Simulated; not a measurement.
Take InHO2 (space group Pmn2_1, No. 31; a = 3.292 Å, b = 4.563 Å, c = 5.294 Å) as the base. Axes: x, y, z lie along a, b, c of the conventional cell.

The change: biaxial strain −4.98 %, plane normal [001], relaxed out of plane (Cartesian); in-plane vectors clamped, the third vector and the atoms free.

Levels (PAW): PBEsol (420 eV, scalar-relativistic without spin-orbit coupling); HSE06 (420 eV, no SOC).

The geometry is relaxed with PBEsol.

PBEsol lowest conduction level above the VBM at special points: Γ 2.06 eV; Z 4.75 eV; Y 4.83 eV

With HSE06 at the same geometry, the lowest conduction level above the VBM at special points changes from Γ 2.06 eV; Z 4.75 eV; Y 4.83 eV to Γ 3.75 eV; Z 6.55 eV; Y 6.68 eV.

Single points use the geometry relaxed with PBEsol. The levels and masses belong to the bands next to the band gap. No phonon test of stability was made.
